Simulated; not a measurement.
The reference is Al2CdS4 (space group I-4, No. 82; a = 5.5213 Å, c = 10.1538 Å).

The values are results of PBEsol, scalar-relativistic without spin-orbit coupling, not measurements.

Before the change:

The pressure is 0.0 kbar.

It is then changed as follows: an isotropic linear strain of −3.00 %, atoms relaxed at fixed cell.

**Question.** What does the calculation give for the largest internal atomic displacement after the change?

**Answer.** The largest internal atomic displacement amounts to 0.102 Å.

**Question.** What does the calculation give for the pressure after the change?

**Answer.** The pressure (mean of the normal stresses, compression positive) goes from zero to 45.2 kbar.

**Question.** Predict the new energy relative to the base.

**Answer.** The energy rises by 25 meV/atom.

No phonon test of stability was made.
